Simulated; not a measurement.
Take InAgTe$_{2}$ in the chalcopyrite structure (space group I-42d, No. 122; a = 6.432 Å, c = 12.766 Å) as the base. Axes: x, y, z lie along a, b, c of the conventional cell.

Structures relaxed with PBEsol (PAW, no spin-orbit coupling).

Base:

Simulated powder pattern, Mo Kα, λ = 0.71073 Å (kinematic, ideal powder, no thermal factors, no anomalous dispersion; the 8 strongest lines at most, above 2 %, up to 2θ = 40°):

```tsv
2θ (°)	I/Imax (%)	hkl
11.01	100	(112)
17.98	28	(220)
18.05	57	(204)
21.13	36	(312)
21.25	18	(116)
27.97	16	(316)
31.45	22	(424)
31.57	11	(228)
```

It is then changed as follows: the cell is compressed by 2.25 % along z with no lateral relaxation, atoms relaxed at fixed cell.

After the change:

Simulated powder pattern, Mo Kα, λ = 0.71073 Å (kinematic, ideal powder, no thermal factors, no anomalous dispersion; the 8 strongest lines at most, above 2 %, up to 2θ = 40°):

```json
[
 {"2θ (°)": "11.10", "d (Å)": "3.675", "I/Imax (%)": "100", "hkl": "(112)"},
 {"2θ (°)": "17.98", "d (Å)": "2.274", "I/Imax (%)": "29", "hkl": "(220)"},
 {"2θ (°)": "18.26", "d (Å)": "2.239", "I/Imax (%)": "56", "hkl": "(204)"},
 {"2θ (°)": "21.18", "d (Å)": "1.934", "I/Imax (%)": "37", "hkl": "(312)"},
 {"2θ (°)": "21.66", "d (Å)": "1.891", "I/Imax (%)": "17", "hkl": "(116)"},
 {"2θ (°)": "25.54", "d (Å)": "1.608", "I/Imax (%)": "11", "hkl": "(400)"},
 {"2θ (°)": "28.29", "d (Å)": "1.454", "I/Imax (%)": "16", "hkl": "(316)"},
 {"2θ (°)": "31.58", "d (Å)": "1.306", "I/Imax (%)": "22", "hkl": "(424)"}
]
```

The indices refer to the base's conventional cell; one index is shown for lines that coincide.

The cells carry an imposed strain or load. Stability against distortions was not tested.
